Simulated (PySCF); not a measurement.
PySCF 2.14.0, HF/def2-svp: N[Si@H](O)C[SiH2]Cl, 14 atoms. The geometry is a generated start, not checked to be a minimum at this level.

```
Item                                           Value
-------------------------------  -------------------
task                             energy and gradient
basis                                       def2-svp
mol.max_memory                               7000 MB
mf.init_guess                        minao (default)
mf.DIIS                              CDIIS (default)
mf.diis_space                            8 (default)
mf.conv_tol                          1e-09 (default)
basis functions (reference run)                  136
```

```xyz
14

N      2.3462    -0.1917     0.6322
Si     0.8926    -0.0877    -0.2293
O      1.0905     1.3525    -1.0082
C     -0.5403    -0.1611     0.9072
Si    -2.0355    -0.4622    -0.1167
Cl    -2.4729     1.1699    -1.2832
H      2.4892     0.6931     1.1144
H      3.1051    -0.2368    -0.0448
H      0.9240    -1.1820    -1.2141
H      0.3802     1.6290    -1.6115
H     -0.6370     0.7599     1.4911
H     -0.4183    -0.9775     1.6270
H     -3.2188    -0.6711     0.7542
H     -1.9050    -1.6343    -1.0183
```
Charge 0, spin multiplicity 1.

The reference run uses exact four-centre integrals. Each setting ran once; only counts and results are compared.

Settings tried, all else as in the reference:
- density fitting of J alone, exact K
- density fitting, auxbasis = autoaux
- density fitting, auxbasis = def2-universal-jfit
- density fitting

Task: Which of these stay within 1.0 meV/atom in energy, 10 meV/Å in forces (largest component) of the reference run?

Result: Within it: density fitting; density fitting of J alone, exact K; density fitting, auxbasis = autoaux. Outside: density fitting, auxbasis = def2-universal-jfit.

| setting | energy against the reference | difference in forces (largest component) |
|---|---|---|
| density fitting | +0.28 meV/atom | 1.5 meV/Å |
| density fitting of J alone, exact K | −0.33 meV/atom | 1.7 meV/Å |
| density fitting, auxbasis = autoaux | +0.72 meV/atom | 5.2 meV/Å |
| density fitting, auxbasis = def2-universal-jfit | +10000 meV/atom | 3400 meV/Å |

Total energies are compared; such shifts often cancel in part in energy differences. def2-universal-jfit is made for Coulomb alone and misses functions that exchange needs. Also tried and not ranked: density fitting, auxbasis = def2-universal-jkfit (same energy as a listed run); COSX exchange (sgx_fit, pjs) with fitted J, mf.with_df.grids_level_i = 1, mf.with_df.grids_level_f = 1 (gradient came out as NaN); COSX exchange (sgx_fit, pjs) with fitted J, mf.with_df.grids_level_i = 1, mf.with_df.grids_level_f = 2 (default) (gradient came out as NaN); COSX exchange (sgx_fit, pjs) with fitted J, mf.with_df.grids_level_i = 1, mf.with_df.grids_level_f = 3 (gradient came out as NaN); COSX exchange (sgx_fit, pjs) with fitted J, mf.with_df.grids_level_i = 1, mf.with_df.grids_level_f = 4 (gradient came out as NaN). The tolerance is a choice made for this comparison.
